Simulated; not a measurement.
The reference is GaN in the wurtzite structure (space group P6_3mc, No. 186; a = 3.183 Å, c = 5.184 Å). Axes: x lies along a and z along c of the hexagonal cell.

All numbers come from DFT with r2SCAN, PAW potentials and a 500 eV plane-wave cutoff, without spin-orbit coupling, earlier PAW set.

Base values:

| Item | Value |
|---|---|
| Gap character | direct at Γ |

Now apply this change: a pure shear with ε_yz = ε_zy = -0.0086, atoms relaxed at fixed cell.

Task: What does the calculation give for the gap character after the change?

Result: The gap character stays direct at Γ.

Task: Estimate the effect on the hole mass.

Result: The hole mass (principal values) amounts to 0.18, 1.3, 2.6 mₑ (at Γ).

Task: Predict the new stress.

Result: The stress (xx, yy, zz, yz, xz, xy; compression positive) amounts to (0.01, -0.03, 0.02, 1.68, 0.00, 0.00) GPa.

Task: What happens to the energy relative to the base?

Result: The energy increases by 1.0 meV/atom.

The cells carry an imposed strain or load. Masses are band curvatures over ±0.01 Å⁻¹ around the edge. Stability against distortions was not tested. Labels are those of the standard path for the cell's own space group.
